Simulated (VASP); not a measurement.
**TlBr: energy against strain**

TlBr (CsCl type, Pm-3m, 33.110 Å³/atom and stress up to 0.08 GPa in the relaxed cell, cube axes along x, y and z) under an equal strain ε along x and y, with z held. PBE in VASP (plane waves, PAW), 480 eV, 8×8×8 Γ-centred mesh, Gaussian smearing 0.05 eV; ions are relaxed, or left where forces stay under 0.02 eV/Å, within the symmetry of each cell.

Here s stands for strain and y for E less E0.

| strain (%) | E less E0 (meV/atom) |
|---|---|
| -1.50 | 3.02 |
| -1.00 | 1.48 |
| -0.50 | 0.48 |
| 0.00 | 0.00 |
| 0.50 | 0.02 |
| 1.00 | 0.52 |
| 1.50 | 1.48 |
| 3.00 | ? |

Problem. Fit y against s with a parabola, and predict the withheld value at s = 3.00.

Solution. Least squares gives y = 0.000 - 0.5000·s + 1.0000·s². Residuals (row less fit): 0.020, -0.020, -0.020, 0.000, 0.020, 0.020, -0.020; standard error 0.024 (degrees of freedom: 4). Twice the quadratic coefficient over the volume, 2 × 1.0000 meV × 10⁴ × 0.1602 / 33.110 Å³, is the elastic constants 2(C11 + C12) = 97 ± 1 GPa (± standard error of the fit, which holds the terms cut off). At the withheld row, y = 0.000 - 0.5000 × 3.0 + 1.0000 × 3.0² = 7.500 meV/atom. The calculation gives 6.96 meV/atom, 0.540 meV/atom below the prediction (7.8 % of the range of y in the table). The row lies outside the fitted rows, so this is an extrapolation. From the scatter of the fitted rows alone, a prediction at this place has a standard error of 0.094 meV/atom, so the miss is 5.7 times that.

A polynomial of degree 3 through the 12 other runs of the series gives 6.95 there, so most of the miss is curvature that the fit leaves out. The primitive cell can neither tilt nor turn polar against its symmetry, as such crystals can under strain. Spin-orbit coupling is left out, which can shift these values for the heavy elements here. Rows are the converged runs of the series near zero and its far end, less any whose ions stayed unrelaxed beside relaxed ones; series whose fitted rows scatter by over a few per cent of the range, as at a crossing or softening among them, aren't shown in this form. Most that stay on the fit to the last digits aren't either.
